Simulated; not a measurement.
Input of the mobility step, PBEsol, finite-displacement electron-phonon coupling, linearised Boltzmann equation, Si (Fd-3m). Condition of this run: hydrostatic pressure 2 GPa (the target of the relaxation).

Input:
```
crystal:
  lattice:
    - [0.0, 2.6984859319, 2.6984859319]
    - [2.6984859319, 0.0, 2.6984859319]
    - [2.6984859319, 2.6984859319, 0.0]
  atoms:
    - { symbol: Si, position: [0.0, 0.0, 0.0] }
    - { symbol: Si, position: [0.25, 0.25, 0.25] }
kpoints:
  mp_grid: { grid: [8, 8, 8] }
hamiltonian:
  xc: pbesol
  pseudopotentials: { kind: paw }
scf:
  occupations: { method: fixed }
phonons:
  supercell: [4, 4, 4]
  carrier_mobility: { temperatures: [150, 200, 250, 300, 350, 400, 500, 600] }
```

An excerpt of its output:

```
--- Carrier mobility (electrons): potentials and phonons of a 4×4×4 supercell ---
  scattering by the run's harmonic phonons alone; scattering by impurities, by other carriers and their screening is left out, and so is spin–orbit coupling
  band edge at 6.8073 eV
  valley at (0.0000 0.4216 0.4216), 6 points alike, 0.00 meV above the edge
  a displaced site's charge and quadrupole, each over the dielectric constant: up to 0.000 e and 0.524 e·Å; the charges' sum missed by 0.098 e
  the run chose the mesh 102×102×102 (1.5 steps from a valley's bottom to the thermal energy of 150 K, as the couplings on a denser one leave too little of the memory); type phonons.carrier_mobility.mesh for another
  mobility, cm²/(V·s), of a tensor a third of its trace; what the velocities' spread within the cells of the mesh adds; mean energy transported, in kT; Lorenz number, in (k/e)²:
           mesh  steps/k_T     T (K)         cm⁻³     solution         MRTA        SERTA  in cells    energy    Lorenz
    102×102×102       1.49    150.00          few     7.1747e3     7.1471e3     6.8974e3    7.69 %     1.807     1.381
    102×102×102       1.72    200.00          few     3.8601e3     3.8490e3     3.7292e3    5.87 %     1.734     1.253
    102×102×102       1.92    250.00          few     2.3327e3     2.3276e3     2.2636e3    4.82 %     1.681     1.228
    102×102×102       2.11    300.00          few     1.5370e3     1.5343e3     1.4968e3    4.14 %     1.647     1.245
    102×102×102       2.27    350.00          few     1.0792e3     1.0776e3     1.0539e3    3.66 %     1.624     1.278
    102×102×102       2.43    400.00          few     7.9472e2     7.9379e2     7.7787e2    3.30 %     1.609     1.317
    102×102×102       2.72    500.00          few     4.7738e2     4.7696e2     4.6891e2    2.78 %     1.596     1.402
    102×102×102       2.98    600.00          few     3.1556e2     3.1533e2     3.1080e2    2.43 %     1.598     1.487
       51×51×51       0.74    150.00          few     7.5387e3     7.5102e3     7.4496e3   29.39 %     1.754     1.373
       51×51×51       0.86    200.00          few     3.9636e3     3.9521e3     3.9139e3   23.13 %     1.703     1.255
       51×51×51       0.96    250.00          few     2.3689e3     2.3636e3     2.3405e3   19.25 %     1.663     1.232
       51×51×51       1.05    300.00          few     1.5519e3     1.5492e3     1.5345e3   16.63 %     1.634     1.248
       51×51×51       1.14    350.00          few     1.0862e3     1.0846e3     1.0749e3   14.74 %     1.615     1.280
       51×51×51       1.22    400.00          few     7.9836e2     7.9739e2     7.9056e2   13.30 %     1.603     1.318
       51×51×51       1.36    500.00          few     4.7856e2     4.7812e2     4.7447e2   11.24 %     1.592     1.402
       51×51×51       1.49    600.00          few     3.1603e2     3.1579e2     3.1368e2    9.84 %     1.595     1.487
  SERTA leaves out what is scattered into a state
  not converged in the mesh: from the mesh of half the divisions the mobility moves by up to 5.07 %; 7.7 % of it stand in the velocities' spread within the cells; MRTA moves by up to 5.08 %
  the changes of the potential over all sites missed a rigid shift's by 0.01 % (the site terms' by 0.68 %)
  the long waves of the potentials, up to 0.504 1/Å, are read off 3 elongated supercells
  the phonons are corrected at the wavevectors of the elongated supercells: the repeat alone misses a frequency there by up to 9.10 %, and what leaves one of them out by up to 6.10 %
```

Scattering by harmonic phonons alone: no impurities, screening or carrier-carrier scattering, bands fixed at 0 K. From a coarser fine mesh the values given move by up to 5 %. The mesh was bound by memory.
